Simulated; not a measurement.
**Step by step: surface energy of the LaC(100) slab, the mean of its two faces**

Subject: the surface energy of the LaC(100) slab, the mean of its two faces. Reaction: 4 LaC (rock salt) → cell A.

A: a slab of LaC (rock salt, Fm-3m) cut along (100), 8 atoms, oblique cell of 3.84 × 5.43 Å (14.8 Å²), symmetry P4/nmm within 0.02 Å, 8.3 Å thick under 16 Å of vacuum, in-plane vectors held at the crystal's; planes from bottom to top: LaC × 4; all atoms within 0.5 Å of the crystal's sites, in a cell too small to show a reconstruction; the host is a structure built by hand that this text hasn't matched to a measured one; spin state with PBE: run without spin.

The program with PAW potentials; structures come from PBE relaxations, nuclei static, no net charge. The program runs with its default PAW set. Other levels take these structures. The lattices are those relaxed with PBE, so at other levels the solids can be strained, which adds to the spread. A dispersion term (D3(BJ), or D4 for r2SCAN) was computed beside these levels and is taken off wherever the name lacks it. The runs are scalar-relativistic, without spin-orbit coupling.

Total energies of the cells in eV, at zero smearing width. They compare only within one column; the weights balance every element.

```
cell              atoms  weight        r2SCAN          RPBE
----------------  -----  ------  ------------  ------------
A: LaC(100) slab      8      +1  -26062.11081  -26044.23680
LaC (rock salt)       2      −4   -6515.78300   -6511.21256
```

r2SCAN: (-26062.11081) − 4 × (-6515.78300) = 1.0212 eV; dividing by 2 × 14.763 Å² and converting at 16.022 J/m² per eV/Å² gives 0.55 J/m².

RPBE: (-26044.23680) − 4 × (-6511.21256) = 0.6135 eV; dividing by 2 × 14.763 Å² and converting at 16.022 J/m² per eV/Å² gives 0.33 J/m².
